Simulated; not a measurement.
This concerns the energy change on adding 2 Li to slab B from Li (bcc). Reaction: cell B + 2 Li (bcc) → cell A. A negative value means that the right-hand side lies lower.

Cell A: a slab of composition Li2C42, 44 atoms, hexagonal cell of 6.51 Å (36.7 Å²), symmetry P6/m within 0.02 Å, 7.3 Å thick under 16 Å of vacuum, in-plane vectors held at the given values, so it may be strained; planes from bottom to top: C14 | Li | C14 | Li | C14; a model cell; against B it holds 2 Li more, on a cell with 14 atoms a plane; spin state with PBE: run without spin, k-point mesh 4×4×1.
```
CELL_PARAMETERS angstrom
      6.50855     0.00000     0.00000
     -3.25427     5.63657     0.00000
      0.00000     0.00000    23.40000
ATOMIC_POSITIONS crystal
  C  0.38144 0.90462 0.34501
  C  0.33333 0.66667 0.34507
  C  0.23880 0.19093 0.34416
  C  0.19093 0.95214 0.34416
  C  0.52318 0.61856 0.34501
  C  0.47682 0.38144 0.34501
  C  0.80907 0.04786 0.34416
  C  0.76120 0.80907 0.34416
  C  0.66667 0.33333 0.34507
  C  0.61856 0.09538 0.34501
  C  0.95214 0.76120 0.34416
  C  0.90462 0.52318 0.34501
  C  0.09538 0.47682 0.34501
  C  0.04786 0.23880 0.34416
  C  0.19165 0.23978 0.50000
  C  0.23978 0.04812 0.50000
  C  0.33333 0.66667 0.50000
  C  0.38179 0.47734 0.50000
  C  0.47734 0.09555 0.50000
  C  0.52266 0.90445 0.50000
  C  0.61821 0.52266 0.50000
  C  0.66667 0.33333 0.50000
  C  0.76022 0.95188 0.50000
  C  0.80835 0.76022 0.50000
  C  0.90445 0.38179 0.50000
  C  0.95188 0.19165 0.50000
  C  0.04812 0.80835 0.50000
  C  0.09555 0.61821 0.50000
  C  0.38144 0.90462 0.65499
  C  0.33333 0.66667 0.65493
  C  0.23880 0.19093 0.65584
  C  0.19093 0.95214 0.65584
  C  0.52318 0.61856 0.65499
  C  0.47682 0.38144 0.65499
  C  0.80907 0.04786 0.65584
  C  0.76120 0.80907 0.65584
  C  0.66667 0.33333 0.65493
  C  0.61856 0.09538 0.65499
  C  0.95214 0.76120 0.65584
  C  0.90462 0.52318 0.65499
  C  0.09538 0.47682 0.65499
  C  0.04786 0.23880 0.65584
  Li 0.00000 0.00000 0.42240
  Li 0.00000 0.00000 0.57760
```

Cell B: a slab of composition C42, 42 atoms, hexagonal cell of 6.51 Å (36.7 Å²), symmetry P6/m within 0.02 Å, 6.9 Å thick under 16 Å of vacuum, in-plane vectors held at the given values, so it may be strained; planes from bottom to top: C14 × 3, in three parts with no bond between them, 3.5 Å apart at the widest; a model cell; spin state with PBE: run without spin, k-point mesh 4×4×1.
```yaml
crystal:
  lattice:
    - [6.50855, 0.00000, 0.00000]
    - [-3.25427, 5.63657, 0.00000]
    - [0.00000, 0.00000, 22.70000]
  atoms:
    - { symbol: C, position: [0.38093, 0.90475, 0.34721] }
    - { symbol: C, position: [0.33333, 0.66667, 0.34721] }
    - { symbol: C, position: [0.23811, 0.19047, 0.34714] }
    - { symbol: C, position: [0.19047, 0.95236, 0.34714] }
    - { symbol: C, position: [0.52383, 0.61907, 0.34721] }
    - { symbol: C, position: [0.47617, 0.38093, 0.34721] }
    - { symbol: C, position: [0.80953, 0.04764, 0.34714] }
    - { symbol: C, position: [0.76189, 0.80953, 0.34714] }
    - { symbol: C, position: [0.66667, 0.33333, 0.34721] }
    - { symbol: C, position: [0.61907, 0.09525, 0.34721] }
    - { symbol: C, position: [0.95236, 0.76189, 0.34714] }
    - { symbol: C, position: [0.90475, 0.52383, 0.34721] }
    - { symbol: C, position: [0.09525, 0.47617, 0.34721] }
    - { symbol: C, position: [0.04764, 0.23811, 0.34714] }
    - { symbol: C, position: [0.19046, 0.23813, 0.50000] }
    - { symbol: C, position: [0.23813, 0.04767, 0.50000] }
    - { symbol: C, position: [0.33333, 0.66667, 0.50000] }
    - { symbol: C, position: [0.38091, 0.47616, 0.50000] }
    - { symbol: C, position: [0.47616, 0.09525, 0.50000] }
    - { symbol: C, position: [0.52384, 0.90475, 0.50000] }
    - { symbol: C, position: [0.61909, 0.52384, 0.50000] }
    - { symbol: C, position: [0.66667, 0.33333, 0.50000] }
    - { symbol: C, position: [0.76187, 0.95233, 0.50000] }
    - { symbol: C, position: [0.80954, 0.76187, 0.50000] }
    - { symbol: C, position: [0.90475, 0.38091, 0.50000] }
    - { symbol: C, position: [0.95233, 0.19046, 0.50000] }
    - { symbol: C, position: [0.04767, 0.80954, 0.50000] }
    - { symbol: C, position: [0.09525, 0.61909, 0.50000] }
    - { symbol: C, position: [0.38093, 0.90475, 0.65279] }
    - { symbol: C, position: [0.33333, 0.66667, 0.65279] }
    - { symbol: C, position: [0.23811, 0.19047, 0.65286] }
    - { symbol: C, position: [0.19047, 0.95236, 0.65286] }
    - { symbol: C, position: [0.52383, 0.61907, 0.65279] }
    - { symbol: C, position: [0.47617, 0.38093, 0.65279] }
    - { symbol: C, position: [0.80953, 0.04764, 0.65286] }
    - { symbol: C, position: [0.76189, 0.80953, 0.65286] }
    - { symbol: C, position: [0.66667, 0.33333, 0.65279] }
    - { symbol: C, position: [0.61907, 0.09525, 0.65279] }
    - { symbol: C, position: [0.95236, 0.76189, 0.65286] }
    - { symbol: C, position: [0.90475, 0.52383, 0.65279] }
    - { symbol: C, position: [0.09525, 0.47617, 0.65279] }
    - { symbol: C, position: [0.04764, 0.23811, 0.65286] }
```

Reference: Li (bcc, Im-3m), 1 atom in the cell, k-point mesh 24×24×24 on the run's own vectors. Conventional cell: a = b = c = 3.322 Å, α = β = γ = 90.00°.

All numbers come from an electronic-structure code, plane waves with PAW, its PAW set soft_1, cutoff 420 eV, 500 eV for r2SCAN. The structures are at rest with PBE+D3(BJ), within the held lattices; other levels are single points on them. Neutral cells; Fermi-Dirac smearing of at most 0.10 eV in the solids, energies taken to zero width. The lattices are those relaxed with PBE+D3(BJ) or held as stated, so at other levels the solids can be strained, which adds to the spread. Larger cells are relaxed from a start prepared with the learned potential CHGNet, on a coarser mesh till forces fall under 0.03 eV/Å, which some starts already meet. A dispersion term (D3(BJ), or D4 for r2SCAN) was computed beside these levels and is taken off wherever the name lacks it. Space groups of crystals are read within 0.01 Å. Nuclei at rest; no vibrational terms. The structures are the rest points that the relaxations reached, not proven lowest. No correction for cell size. Cell A has symmetry P6/m within 0.02 Å and got no random move, so less symmetric positions, which may lie lower, weren't tried. Cell B has symmetry P6/m within 0.02 Å and got no random move, so less symmetric positions, which may lie lower, weren't tried.

Levels: PBE, PBE+D3(BJ), PBEsol, RPBE, r2SCAN, r2SCAN+D4.

### Question
At which levels does the right-hand side lie lower?

### Answer
downhill: PBE (-0.22), PBEsol (-0.49), r2SCAN (-0.39), r2SCAN+D4 (-0.19); uphill: PBE+D3(BJ) (0.20); too close to call: RPBE (0.05) (values in eV; within 0.05 eV of zero counts as too close to call). The levels shown span 0.69 eV, from PBEsol (-0.49) to PBE+D3(BJ) (0.20). They disagree on the sign.
